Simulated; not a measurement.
Given:

```
CELL_PARAMETERS angstrom
      0.00000     3.10889     3.04671
      3.10889     0.00000     3.04671
      3.10889     3.10889     0.00000
ATOMIC_POSITIONS crystal
  Pb 0.00000 0.00000 0.00000
  Se 0.50000 0.50000 0.50000
```

No spin polarisation.

Calculations: PBE, no spin-orbit coupling. Settings: 9×9×9 k-points, 0.05 eV Fermi–Dirac smearing.

Question: Estimate the pressure (mean of the normal stresses, compression positive).

Answer: 1.03 GPa.

Question: What band gap does the calculation give?

Answer: 0.36 eV.

With Pb present, leaving out spin-orbit coupling can change the band edges. The cells carry an imposed strain or load. Stability against distortions was not tested. The cell was made from PbSe in the rock salt structure (space group Fm-3m, No. 225) by this change: uniaxial strain ε_zz = −2.00 %.
